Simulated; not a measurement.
## ZnS: response to strain

Take ZnS in the zinc blende structure (space group F-43m, No. 216; a = 5.357 Å) as the base. Axes: x, y, z lie along the cube axes.

Strains are applied to the cell and any free atomic positions relax.

All numbers come from an electronic-structure code, PBEsol, PAW, cutoff 420 eV, no spin-orbit coupling.

Notes on the quantities. energy relative to the base: free energy F.

```csv
uniaxial strain ε_zz (%),energy relative to the base (meV/atom)
-3,5.9
-2.5,4.1
-2,?
-1.5,1.4
-1,0.6
-0.5,0.2
0,0.0
```

Question: Fit ΔE = Aε² + Bε³ (ε in %) to the rows shown and predict the withheld row.

Answer: Least squares on the printed values gives A = 0.612 and B = -0.015 meV/atom (largest residual 0.0 meV/atom); this predicts 2.6 meV/atom, and the run gives 2.6 meV/atom, in agreement.

No phonon test of stability was made.
